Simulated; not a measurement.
Functionals compared on the (11-20) surface of Ti3Al in its 1x1 cell (cut with top plane 2 Al + 2 Ti, bottom plane 4 Ti), outermost plane spacing 1.41 Å in the ideal cut, in the program (plane waves, PAW). The structure was relaxed with PBE; the other rows are single points on it, each with its references at the same level. Cutoff 420 eV (500 eV for r2SCAN). The surface energy is the mean of two unlike faces.

Slab: 32 atoms, Al8Ti24, 10.1 Å thick at the start (thin: gaps and levels are the slab's own); k 8x4x1, smearing 0.1 eV, dipole-corrected; all atoms relaxed; symmetry of the start imposed; no spin, no spin-orbit, no U. These notes are the PBE run's.

```json
[
 {"functional": "PBE", "surface energy (J/m²)": "2.10", "work function of the top face (eV)": "3.76", "rough cost of the single point": "–"},
 {"functional": "LDA", "surface energy (J/m²)": "2.41", "work function of the top face (eV)": "3.96", "rough cost of the single point": "about 6 core-minutes (a rough figure)"},
 {"functional": "PBEsol", "surface energy (J/m²)": "2.31", "work function of the top face (eV)": "3.81", "rough cost of the single point": "very roughly 6 core-minutes"},
 {"functional": "RPBE", "surface energy (J/m²)": "1.94", "work function of the top face (eV)": "3.66", "rough cost of the single point": "around 7 core-minutes (rough)"},
 {"functional": "r2SCAN", "surface energy (J/m²)": "2.27", "work function of the top face (eV)": "3.81", "rough cost of the single point": "very roughly 14 core-minutes"}
]
```

The program is a quantum-chemistry and plane-wave code.
